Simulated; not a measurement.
Consider a periodic stack without vacuum, C54 TiSi2 (1 0 0) on germanium (0 0 1), Sb on 1 of 2 substrate sites at each interface (film strained to the substrate, started from cuts of the bulks and a machine-learned relaxation): substrate slab Ge22Sb2, film Si16Ti8, surface cells [[0, -1], [2, 1]] and [[-1, -1], [1, 0]], film strained by -4.8 and -1.5 %, outermost planes Ge/Ge and SiTi/SiTi as cut, which need not be the usual terminations and can put a slab off its formula. Its start:

```
CELL_PARAMETERS angstrom
      5.76000     0.00000    -0.07267
      0.00000     5.76000    -0.02810
      0.81803     1.05251    28.76744
ATOMIC_POSITIONS crystal
  Ge 0.90858 0.91559 0.08903
  Ge 0.41717 0.43525 0.07616
  Sb 0.23282 0.06669 0.02595
  Ge 0.65353 0.73466 0.03192
  Ge 0.42896 0.93564 0.18098
  Ge 0.92900 0.42528 0.18463
  Ge 0.67680 0.20487 0.13150
  Ge 0.18354 0.67116 0.13377
  Ge 0.93824 0.92814 0.28363
  Ge 0.44374 0.43165 0.28262
  Ge 0.19415 0.18211 0.23364
  Ge 0.68907 0.69387 0.23195
  Ge 0.43623 0.91239 0.38357
  Ge 0.94551 0.40604 0.38424
  Ge 0.68914 0.17559 0.33377
  Ge 0.18893 0.67100 0.33328
  Ge 0.92785 0.88500 0.48402
  Ge 0.45078 0.38384 0.48451
  Ge 0.18855 0.14777 0.43564
  Ge 0.68508 0.64967 0.43246
  Sb 0.32992 0.95662 0.58771
  Ge 0.90241 0.41563 0.58528
  Ge 0.69315 0.13534 0.53690
  Ge 0.17589 0.62050 0.53193
  Si 0.40596 0.34551 0.69458
  Si 0.05794 0.71759 0.71163
  Si 0.60744 0.65744 0.75119
  Si 0.98313 0.34104 0.73785
  Si 0.91591 0.85904 0.79081
  Si 0.61918 0.22190 0.78648
  Si 0.07697 0.18430 0.65491
  Si 0.42014 0.78059 0.67241
  Si 0.41005 0.30852 0.87430
  Si 0.10304 0.70712 0.87710
  Si 0.51267 0.66706 0.91810
  Si 0.95914 0.36544 0.92544
  Si 0.88168 0.74809 0.95898
  Si 0.58561 0.25730 0.95853
  Si 0.06380 0.17702 0.83590
  Si 0.44189 0.88171 0.83433
  Ti 0.74331 0.02565 0.70538
  Ti 0.27775 0.02223 0.75094
  Ti 0.25399 0.52560 0.79600
  Ti 0.76916 0.52126 0.66415
  Ti 0.75073 0.01410 0.88875
  Ti 0.23360 0.01531 0.93079
  Ti 0.25245 0.53003 0.98565
  Ti 0.75191 0.52830 0.84175
```

The start was prepared with a machine-learned potential, and the result is one local minimum, with the in-plane cell held and forces under 0.04 eV/Å; the film can end far from its bulk form.

Computed with PBE (plane waves to 420 eV, PAW). Spin–orbit coupling is left out; the runs are not spin-polarised. Its k-point mesh 5×5×1, Fermi–Dirac width 0.05 eV.

Task: Predict the relaxed interface.

Result: The interface area is 33.2 Å², the period is 28.54 Å and the gaps between the outermost planes at the two interfaces is 2.29 and 1.10 Å. The Sb–Si contacts across the interfaces within 1.22 times the sum of covalent radii is 5, mean 2.89 Å. The Ge–Ti contacts across the interfaces within 1.22 times the sum of covalent radii is 4, mean 2.75 Å and the Ge–Si contacts across the interfaces within 1.22 times the sum of covalent radii comes out as 3, mean 2.66 Å. The Sb–Ti contacts across the interfaces within 1.22 times the sum of covalent radii is 2, mean 2.96 Å.
